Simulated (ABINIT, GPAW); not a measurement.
An ABINIT input for a self-consistent single point of AlB₂ (P6/mmm, 3 atoms in the cell) (DFT, PBE, plane waves, PAW (JTH v2.0 PBE PAW)):

```
# AlB2, JTH v2.0 PBE PAW
pp_dirpath "./"
pseudos "Al.GGA_PBE-JTH.xml, B.GGA_PBE-JTH.xml"
acell 5.7295999232 5.7295999232 6.2054788686
rprim
         0.5000000000   -0.8660254038    0.0000000000
         0.5000000000    0.8660254038    0.0000000000
         0.0000000000    0.0000000000    1.0000000000
natom 3
ntypat 2
znucl 13 5
typat 1 2 2
xred
         0.0000000000    0.0000000000    0.0000000000
         0.3333333333    0.6666666667    0.5000000000
         0.6666666667    0.3333333333    0.5000000000
ecut 21
pawecutdg 42
pawovlp -1
pawxcdev 0
ixc 11
occopt 7
tsmear 0.00499791
nband 10
kptopt 1
ngkpt 16 16 13
nshiftk 1
shiftk 0 0 0
nstep 100
toldfe 1.0e-09
prtwf 0
prtden 0
enunit 2
```

Question: Translate this input to GPAW.

Answer: One input that does it (others would too):

```python
from ase import Atoms
from ase.units import GPa
from gpaw import GPAW, PW

atoms = Atoms(['Al', 'B', 'B'],
              cell=[[1.515987, -2.625766, 0.000000],
                    [1.515987, 2.625766, 0.000000],
                    [0.000000, 0.000000, 3.283798]],
              scaled_positions=[[0.000000, 0.000000, 0.000000],
                                [0.333333, 0.666667, 0.500000],
                                [0.666667, 0.333333, 0.500000]],
              pbc=True)

calc = GPAW(mode=PW(950),
            xc='PBE',
            kpts={'size': (16, 16, 13), 'gamma': True},
            occupations={'name': 'methfessel-paxton', 'width': 0.136, 'order': 0},
            nbands=-11,
            convergence={'density': 1e-05},
            symmetry={'symmorphic': False, 'tolerance': 0.0005},
            maxiter=150,
            txt='-')

atoms.calc = calc

energy = atoms.get_potential_energy()
print('Energy (eV):', round(energy, 6))
forces = atoms.get_forces()
print('Forces (eV/Ang):')
print(forces.round(5))
stress = atoms.get_stress()
print('Stress (GPa, Voigt):', (stress / GPa).round(4))
```

Basis settings and potentials, where a program has them, do not carry over. This input uses DFT PBE, plane waves, GPAW PAW datasets PBE (gpaw-data 1.0.1).

The starting cell has typed, rounded lattice constants, without a prior relaxation at this level. Its lattice was rescaled by a random factor within 2.5 % of one.
